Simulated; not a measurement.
# Worked sum: adsorption energy of H2O on slab B, per molecule

We look at the adsorption energy of H2O on slab B, per molecule. Reaction: 1/2 cell B + H2O (gas) → 1/2 cell A. Negative: the products are lower in energy.

A: a slab of TiO2 (rutile, P4₂/mnm) cut along (110), 36 atoms, rectangular cell of 2.96 × 6.57 Å (19.5 Å²), symmetry Pmmm, 18.5 Å thick under 16 Å of vacuum, in-plane vectors held at the crystal's; planes from bottom to top: H2 | O × 2 | Ti2O2 | O × 2 | Ti2O2 | O × 2 | Ti2O2 | O × 2 | Ti2O2 | O × 2 | Ti2O2 | O × 2 | H2; added, foreign or displaced atoms, above the top plane and below the bottom plane: four times H bound to 1 O at 0.97 Å; against B it holds 2 H2O more, one on each face. Spin state of A with PBE: run without spin.

B: a slab of TiO2 (rutile, P4₂/mnm) cut along (110), 30 atoms, rectangular cell of 2.96 × 6.57 Å (19.5 Å²), symmetry Pmmm, 15.7 Å thick under 16 Å of vacuum, in-plane vectors held at the crystal's; planes from bottom to top: (O | Ti2O2 | O) × 5; all atoms within 0.5 Å of the crystal's sites, so no reconstruction; spin state with PBE: run without spin.

Setting: static, neutral cells (PAW) whose structures rest at the PBE level. The program runs with its PAW set soft_1. Larger cells are relaxed from a start prepared with the learned potential CHGNet, on a coarser mesh till forces fall under 0.03 eV/Å, which some starts already meet. A dispersion term (D3(BJ), or D4 for r2SCAN) was computed beside these levels and is taken off wherever the name lacks it. Cell A has symmetry Pmmm and got no random move, so less symmetric positions, which may lie lower, weren't tried.

Total energies of the cells in eV, at zero smearing width. They compare only within one column; the weights balance every element.

```
cell                        atoms  weight           PBE
--------------------------  -----  ------  ------------
A: TiO2(110) slab with 4 H     36      +1  -37584.56542
B: TiO2(110) slab              30      −1  -36385.34342
H2O (gas)                       3      −2    -599.22672
```

PBE: (-37584.56542) − (-36385.34342) − 2 × (-599.22672) = -0.769 eV; dividing by 2 gives -0.38 eV.

What follows from the PBE value: Per mole of the reaction as written, -0.384 eV × 96.485 = -37.1 kJ.
